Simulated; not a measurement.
Consider the following.

```
HfN
1.0
    0.00000     2.27408     2.33094
    2.27408     0.00000     2.33094
    2.27408     2.27408     0.00000
Hf N
1 1
Cartesian
  0.00000   0.00000   0.00000
  2.27408   2.27408   2.33094
```

No spin polarisation.

Level of theory: plane-wave PAW DFT at the PBE level (unnamed code 420 eV), no spin-orbit coupling. Γ-centred 22×22×22 mesh, Fermi–Dirac width 0.1 eV.

Problem. Estimate the stress (xx, yy, zz, yz, xz, xy; compression positive).

Solution. (-2.6, -2.6, -12.3, 0.0, 0.0, 0.0) GPa.

Problem. What space group does the calculation give?

Solution. I4/mmm (No. 139).

The cells carry an imposed strain or load. No phonon test of stability was made. The final runs are not spin-polarised. The cell was made from HfN in the rock salt structure (space group Fm-3m, No. 225) by this change: uniaxial strain ε_zz = +2.50 %.
